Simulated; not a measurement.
# (Li,Mg)(Nb,Ti)O3: Li7MgNb7TiO24

A 40-atom cell of (Li,Mg)(Nb,Ti)O3 started in the LiNbO3 type structure, site fractions Li 0.875, Mg 0.125, Nb 0.875, Ti 0.125, short-range order -0.14 in the first shell of the mixed sites (0 is random, a negative value favours unlike neighbours), space group P1 at the end.

The numbers are results of PBE (plane waves to 420 eV, PAW), not measurements. No spin–orbit coupling; the runs are not spin-polarised; PBE gaps are too small against experiment. Its k-point mesh 3×3×3, Fermi–Dirac width 0.01 eV.

- volume per atom: 10.88 Å³
- Li–Nb bonds: 3.221 Å on average, from 2.998 to 3.506 (43)
- Nb–O bonds: 2.022 Å on average, from 1.862 to 2.206 (42)
- Li–O bonds: 2.169 Å on average, from 2.031 to 2.327 (40)
- Mg–O bonds: 2.115 Å on average, from 2.040 to 2.202 (6)
- PBE gap over the mesh and listed points off it: 3.39 eV

```
CELL_PARAMETERS angstrom
      0.00118    -5.99123    -4.67618
     -5.18109     2.99270    -4.67113
      5.18282     2.99234    -4.67329
ATOMIC_POSITIONS crystal
  Mg 0.77752 0.78905 0.28934
  Li 0.77645 0.28222 0.78190
  Li 0.29073 0.78315 0.77315
  Li 0.29054 0.27194 0.28456
  Li 0.28820 0.28017 0.77655
  Li 0.29208 0.78726 0.28813
  Li 0.77241 0.26886 0.28155
  Li 0.76980 0.78027 0.77362
  Nb 0.50009 0.50016 0.99975
  Ti 0.49659 0.00262 0.50573
  Nb 0.00405 0.49351 0.50018
  Nb 0.99995 0.00337 0.99397
  Nb 0.99900 0.00067 0.50051
  Nb 0.00183 0.50188 0.99868
  Nb 0.49785 0.00063 0.99729
  Nb 0.50068 0.49258 0.50197
  O  0.73112 0.02918 0.41637
  O  0.73372 0.54024 0.91386
  O  0.23263 0.04390 0.91613
  O  0.23365 0.53942 0.41538
  O  0.91263 0.73155 0.53373
  O  0.91354 0.23486 0.03888
  O  0.41460 0.73340 0.03857
  O  0.41726 0.23373 0.53531
  O  0.03008 0.91421 0.23260
  O  0.04141 0.41537 0.73479
  O  0.53254 0.91781 0.73328
  O  0.54102 0.41422 0.23250
  O  0.03682 0.23577 0.41228
  O  0.04178 0.73416 0.91342
  O  0.53976 0.23498 0.91467
  O  0.54066 0.72835 0.41339
  O  0.23088 0.91750 0.53596
  O  0.23221 0.41508 0.04252
  O  0.73351 0.91000 0.04288
  O  0.73560 0.41359 0.54071
  O  0.91277 0.03977 0.73553
  O  0.91011 0.54869 0.23224
  O  0.41682 0.03553 0.23042
  O  0.41390 0.53714 0.73450
```
